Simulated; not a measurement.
Unnamed-code run on LaSi₂ (I4_1/amd, 6 atoms in the cell): self-consistent single point.

Method: PBEsol with spin-orbit coupling, PAW files made with PBE (plane waves; the unnamed code).

```
LaSi2
1.0
   -2.19417     2.19417     6.80509
    2.19417    -2.19417     6.80509
    2.19417     2.19417    -6.80509
La Si
2 4
Direct
  0.50000   0.50000   0.00000
  0.25000   0.75000   0.50000
  0.83577   0.33577   0.50000
  0.08577   0.08577   0.00000
  0.91423   0.91423   0.00000
  0.66423   0.16423   0.50000
```

Reference input (self-consistent single point, DFT, PBEsol, plane waves, PAW files made with PBE): kpoints.mp_grid.grid = 7 7 7; hamiltonian.xc = pbesol; hamiltonian.pseudopotentials = {kind: paw} (the program's default PAW files); scf.occupations.method = fermi_dirac; scf.occupations.width = 0.1 eV. This run's input differs from it in these lines:

Unnamed-code input:
```diff
@@ -17,3 +17,6 @@
   xc: pbesol
-  pseudopotentials: { paw: { folder: ./paw }, kind: paw }
+  pseudopotentials: { paw: { folder: ./paw }, kind: paw_fr }
+magnetization:
+  noncollinear: true
+  spin_orbit: true
 scf:
```

Output (repeated stretches shortened):

```
SCF iter   1: F=—  HF=-14823.879168 eV  |F-HF|=—  |Δ(HF+E_count)|=         —  Δρ=2.26e-2  dr2=6.97e-1  dr2_m=0.00e0 (ungated)  ethr=3.10e-3  |M|=0.00e0 ∫|m|=0.00e0 μB  |m|>n=0.0e0 m-floor=0.0e0 τ_xc=0.0e0  β_m=0.30  ⟨swp⟩=6.6  Hψ=6805  notcnv=0
all-band conjugate gradients solve this SCF's bands
preconditioner: auto → Kerker (q_TF=auto, 2.220 Å⁻¹)
spin=Noncollinear: Kerker preconditioning applied to the charge; magnetization (m_x, m_y, m_z) channels mix plain (no charge-response kernel on spin).
   [... lines left out ...]
SCF iter   6: F=—  HF=-14823.673599 eV  |F-HF|=—  |Δ(HF+E_count)|=   1.28e-5  Δρ=2.44e-5  dr2=8.43e-7  dr2_m=0.00e0 (ungated)  ethr=2.84e-8  |M|=0.00e0 ∫|m|=0.00e0 μB  |m|>n=0.0e0 m-floor=0.0e0 τ_xc=0.0e0  β_m=0.97  ⟨swp⟩=2.0  Hψ=1776  notcnv=0
SCF iter   7: F=-14823.673599 eV  HF=-14823.673599 eV  |F-HF|=1.03e-9  |Δ(HF+E_count)|=   2.15e-8  Δρ=4.21e-6  dr2=3.05e-8  dr2_m=0.00e0 (ungated)  ethr=2.63e-10  |M|=0.00e0 ∫|m|=0.00e0 μB  |m|>n=0.0e0 m-floor=0.0e0 τ_xc=0.0e0  ⟨swp⟩=11.6  Hψ=5076  notcnv=0
SCF 1 converged in 7 iterations: F = -14823.673599 eV  dr2 = 3.05e-8
Magnetization: |M| = 0.0000 μB,  M = (+0.0000, +0.0000, +0.0000) μB
Absolute magnetization: 0.0000 μB (∫|m|)
   [... lines left out ...]
Free energy (F): -14823.673599 eV
Internal energy: -14823.583428 eV  (E = F + TS)
E sigma→0 (E₀):  -14823.628514 eV
Entropy (-TS):   -0.090171 eV (-15.028 meV/atom)
Fermi energy:    10.680988 eV
   [... lines left out ...]
  atom   6  Si     0.00000000    -0.00000000    -0.05659104
--- Stress (GPa, compression-positive) ---
       -3.159597       0.000000       0.000000
        0.000000      -3.159597      -0.000000
        0.000000      -0.000000      -1.367843
  P = ⅓ Tr σ = -2.5623 GPa (-25.623 kbar)
  The stress holds the Pulay correction. Without it, at fixed plane waves, as pw.x and ABINIT print it: P = -2.5842 GPa
```

The run converged in 7 iterations. Against the reference run the pressure hardly changes (-2.55 to -2.56 GPa) and the largest force hardly changes (0.056 to 0.057 eV/Å).

The starting cell comes from a database of computed structures (which also holds hypothetical and non-ambient phases and stackings), without a prior relaxation at this level. The unnamed code's pressure includes its estimate of the finite-basis (Pulay) stress.
